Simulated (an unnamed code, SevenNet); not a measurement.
For KYO2 (R-3m, No. 166; start mp-8409), the machine-learned potential SevenNet-0 (trained on PBE and PBE+U data) gives:

```
Quantity                Value
-------------------  --------
lattice parameter a   3.491 Å
c axis length        18.812 Å
```

Question: What does PBEsol in the unnamed code (PAW) give for the same quantities?

Answer: 
- lattice constant a: 3.437 Å (falls by 1.5 %)
- lattice parameter c: 18.443 Å (drops by 2.0 %)

Changes are worked out from the printed values.

Unless a cell is named, each level is at its own relaxed cell (SevenNet-0 16.55, PBEsol 15.72 Å³/atom).

Caveats: the relaxation could not lower the start's symmetry, so the cell can be a saddle point above a distorted one (SevenNet-0, PBEsol). The unnamed code's density-functional and Hartree–Fock values are scalar-relativistic unless marked +SOC, with PAW data made under PBE.

A start named mp-… is a Materials Project structure, which can be a computed phase never made.

The unnamed code is an electronic-structure program.
